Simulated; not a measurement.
Consider this model of liquid or glassy (it is in mid-quench) Ge20S40. The frame is taken from the quench, at a set temperature of 630 K (mean kinetic temperature of the ramp that ends there 671 K), run with the CHGNet potential and a short-range wall. The volume is set by the preparation, not predicted. It is a model cell: composition and starting density were chosen by hand, and all elements were melted together. Levels lie close to the Fermi energy in this frame, and no moments were tried. The stretch lasted under a few ps.

```xyz
60
Lattice="11.7803 0.0000 0.0000 0.0000 11.7803 0.0000 0.0000 0.0000 11.7803" Properties=species:S:1:pos:R:3 pbc="T T T"
Ge     3.6401     6.3716     5.1340
Ge     1.0638     0.8970     7.0471
Ge     1.2924    10.5666    10.7180
Ge     3.8029     9.4306     2.4508
Ge     6.3932     8.0456     4.3986
Ge     8.7832     8.1520    10.2811
Ge    10.4685     2.0709    10.3019
Ge     3.8766     1.0394     0.4791
Ge     2.9906     5.4559     8.4496
Ge     9.7788     5.2220     3.0212
Ge     2.5477     0.5144     3.7894
Ge     0.3496     5.9704     5.8945
Ge     7.3308     1.1855    10.4537
Ge    10.2290     5.1915    11.6246
Ge     9.3112     1.2864     2.7471
Ge     6.0659     0.5428     3.4295
Ge     6.9510     6.8334     1.0322
Ge     6.9860     6.7364     7.4484
Ge     6.2526     4.2046     5.0820
Ge     3.0578     7.7527    10.8651
S      8.0972    10.7241     9.0352
S      1.7650    10.5087     2.4587
S      6.8273     2.5439     3.3595
S      7.1898     8.6478     6.2263
S      2.3030     2.3104     8.4154
S     11.7241     3.5385    11.3784
S      3.4415    10.0610    10.1515
S      3.7902     3.5612     7.6656
S      1.8653     0.8455    11.5314
S     10.5329     3.1253     3.1149
S      2.1658     4.8235     4.7702
S      0.6163     0.4067     4.8601
S      4.5395     0.1938     4.9981
S      1.0417     8.2775    11.2291
S      0.3926    11.0296     8.5489
S     10.9246     6.6094     1.7428
S      4.6764     7.8465     0.8972
S      5.2785     5.9018     3.6461
S      5.2111    11.3159     1.6562
S     10.1924     0.3426     0.5226
S      5.3667     2.1239    11.1157
S     11.1647     2.3577     6.5272
S      3.4616     5.4614    10.5147
S      4.0190     8.8339     4.6960
S      4.5480     6.8061     7.3624
S     10.1170     1.3613     8.1273
S      7.7415     8.5265     2.6696
S      8.3808     3.2806    10.1309
S      9.9875     6.4009     4.9037
S     11.1940     8.3153     7.1784
S      0.7110     5.2777     8.0199
S      8.3145    11.5015     4.0080
S      6.9842     6.8151     9.9188
S      7.6736     4.8540     6.6325
S      0.7200     8.2885     5.5791
S      8.2969     4.5175     1.2778
S      6.3077    11.7541     8.8830
S      3.1742     2.3120     2.3844
S     10.1222     6.3855     9.7838
S      8.2386    11.5546     0.4006
```

Level of theory: PBE, scalar-relativistic without spin-orbit coupling (plane waves to 420 eV, PAW). Sampling: one k-point at (1/4, 1/4, 1/4); Fermi-Dirac width 0.1 eV; no spin polarisation. One k-point is coarse where levels lie close to the Fermi energy, as here: forces can move by some tenths of an eV/Å on a denser mesh.

Q: What static pressure (without the ions' kinetic part) does the frame have on this sampling and cutoff?

A: 1.53 GPa

Q: Give the DFT forces beside those of the CHGNet potential, and the mean absolute difference of the components.

A: 
| atom | Fx | Fy | Fz | Fx CHGNet | Fy CHGNet | Fz CHGNet |
|---|---|---|---|---|---|---|
| Ge1 | -0.19 | 1.11 | 0.51 | 0.05 | 0.64 | 0.37 |
| Ge2 | 0.05 | 0.24 | 0.64 | -0.14 | -0.01 | 0.58 |
| Ge3 | 0.48 | -0.24 | -1.18 | 0.81 | -0.06 | -1.06 |
| Ge4 | -0.54 | 0.13 | -0.34 | -0.42 | 0.13 | 0.08 |
| Ge5 | -1.14 | -0.51 | -2.47 | -0.54 | -0.11 | -1.51 |
| Ge6 | -0.55 | 0.80 | 0.91 | 0.12 | 0.26 | 0.08 |
| Ge7 | -1.13 | -0.04 | 0.16 | -0.92 | 0.13 | -0.03 |
| Ge8 | 0.23 | 0.71 | 1.35 | 0.14 | 0.60 | 1.05 |
| Ge9 | -0.80 | -0.32 | -1.69 | -0.60 | -0.13 | -0.76 |
| Ge10 | -0.07 | -0.13 | -0.62 | -0.02 | 0.03 | -0.51 |
| Ge11 | 0.73 | -0.03 | -1.40 | 0.50 | 0.16 | -0.73 |
| Ge12 | 0.37 | 1.03 | -0.65 | -0.06 | 0.56 | -0.11 |
| Ge13 | -0.11 | 0.36 | 0.32 | 0.17 | 0.12 | 0.34 |
| Ge14 | -0.32 | 0.82 | 1.51 | -0.31 | 0.24 | 1.30 |
| Ge15 | -0.92 | 0.46 | -0.51 | -0.36 | -0.12 | -0.26 |
| Ge16 | 1.20 | -0.27 | 1.32 | 0.68 | -0.59 | 1.25 |
| Ge17 | 0.50 | 0.14 | -0.22 | 0.37 | 0.17 | 0.38 |
| Ge18 | -0.44 | 0.12 | 1.71 | -0.60 | 0.53 | 0.85 |
| Ge19 | -1.95 | -1.33 | 0.16 | -0.76 | -0.49 | -0.24 |
| Ge20 | 1.66 | 1.25 | 0.24 | 1.31 | 0.45 | -0.18 |
| S21 | 0.61 | -0.47 | -0.84 | -0.55 | 0.50 | -0.03 |
| S22 | 0.91 | -0.28 | 0.19 | 0.95 | -0.16 | 0.05 |
| S23 | 1.20 | 1.14 | -1.13 | 0.31 | 0.98 | -0.27 |
| S24 | 1.09 | 0.88 | 1.61 | 0.59 | 0.25 | 1.17 |
| S25 | 1.00 | -0.43 | 0.20 | 0.03 | -0.17 | 0.06 |
| S26 | 0.63 | 0.34 | 0.05 | 0.27 | 0.27 | 0.12 |
| S27 | 0.76 | -0.97 | -0.03 | -0.13 | -0.88 | 0.14 |
| S28 | 0.08 | -1.19 | -0.11 | 0.14 | -0.50 | -0.39 |
| S29 | -0.94 | 0.31 | -0.30 | -0.94 | -0.06 | -0.23 |
| S30 | 1.27 | -0.02 | 0.69 | 0.66 | -0.14 | 0.37 |
| S31 | -0.85 | -0.42 | -0.45 | -0.61 | 0.22 | 0.07 |
| S32 | 0.76 | -0.03 | -0.36 | 0.19 | -0.14 | -0.06 |
| S33 | -0.77 | 0.00 | 0.51 | -0.35 | 0.18 | -0.10 |
| S34 | -1.97 | -0.58 | 0.80 | -1.18 | 0.22 | 0.39 |
| S35 | 0.30 | -0.23 | -0.15 | 0.21 | -0.10 | 0.13 |
| S36 | 0.17 | -0.68 | -1.20 | -0.15 | -0.62 | -0.78 |
| S37 | -0.96 | 0.12 | 0.25 | -0.73 | 0.41 | 0.20 |
| S38 | 1.22 | 0.33 | -0.07 | 0.34 | -0.07 | 0.01 |
| S39 | 0.27 | -1.17 | -1.03 | -0.03 | -0.97 | -0.68 |
| S40 | 0.34 | 0.38 | -0.06 | 0.06 | 0.32 | 0.00 |
| S41 | -0.66 | 1.22 | 0.28 | -0.10 | 0.41 | -0.01 |
| S42 | -1.38 | -0.32 | 1.47 | -0.43 | -0.06 | 0.97 |
| S43 | 0.03 | 0.78 | 1.28 | 0.08 | 0.56 | 0.90 |
| S44 | 0.33 | -0.29 | -0.61 | 0.39 | -0.39 | -0.39 |
| S45 | -0.55 | 0.13 | -0.46 | -0.17 | 0.14 | -0.44 |
| S46 | -0.15 | 0.82 | -1.28 | 0.19 | 0.39 | -0.64 |
| S47 | -0.54 | -0.64 | -0.02 | -0.52 | -0.56 | -0.01 |
| S48 | 0.06 | -1.37 | 0.27 | 0.47 | -1.06 | -0.02 |
| S49 | 0.29 | -0.15 | 0.69 | 0.15 | -0.38 | 0.31 |
| S50 | 0.01 | 0.32 | -0.44 | 0.89 | -0.28 | -1.12 |
| S51 | 0.25 | 0.44 | 0.21 | 0.30 | 0.17 | -0.17 |
| S52 | -1.25 | -0.81 | 0.47 | -0.51 | 0.26 | -0.21 |
| S53 | -0.58 | 0.24 | -0.58 | -0.32 | -0.11 | -0.90 |
| S54 | 1.17 | -0.36 | 0.26 | 0.80 | -0.45 | 0.32 |
| S55 | -0.06 | -0.82 | 0.80 | -0.63 | -0.26 | 1.01 |
| S56 | 0.16 | 0.81 | -0.31 | 0.39 | 0.82 | -0.16 |
| S57 | 0.53 | -0.10 | 0.11 | 0.63 | -0.32 | -0.12 |
| S58 | -0.07 | -0.71 | 0.26 | 0.04 | -0.97 | 0.02 |
| S59 | 0.79 | -0.78 | -0.32 | 0.10 | -0.18 | -0.12 |
| S60 | -0.57 | 0.27 | -0.43 | -0.25 | 0.26 | -0.27 |
(forces in eV/Å)
Mean absolute difference 0.354 eV/Å against an r.m.s. DFT component of 0.77 eV/Å.
